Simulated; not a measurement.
Mo (bcc), cell Mo54, with the crystal as the starting point, held near 7 GPa [in the run: it stayed crystalline; mean temperature 287 K (target 300 K)]; MD at a mean temperature of 287 K and a mean pressure of 6.9 GPa, 4.6 ps sampled (in preparation the cell's shape was held), k-points: one point, (1/4, 1/4, 1/4), no spin polarisation or spin-orbit coupling.

Prepared at the same level. The single k-point off the zone centre breaks the cell's symmetry and adds a spurious shear stress. On the run's last frame a denser k-mesh moved the forces by 0.097 eV/Å rms, the static pressure by 0.49 GPa and the free energy by -7 meV/atom, which is about how far such values are converged. Warnings of the run: stress scf threshold loose, symmetry auto disabled.

Give the Mo-Mo-Mo angle; coordination of Mo (bonds up to Mo-Mo 2.94 Å); first peak of g(r) at the level PBE.


The Mo-Mo-Mo angle is mean 102°, spread 35°, most frequent near 70° and the coordination of Mo (bonds up to Mo-Mo 2.94 Å) comes out as 8.00 (8-fold 100 %). The first peak of g(r) is 2.71 Å, height 7.8.
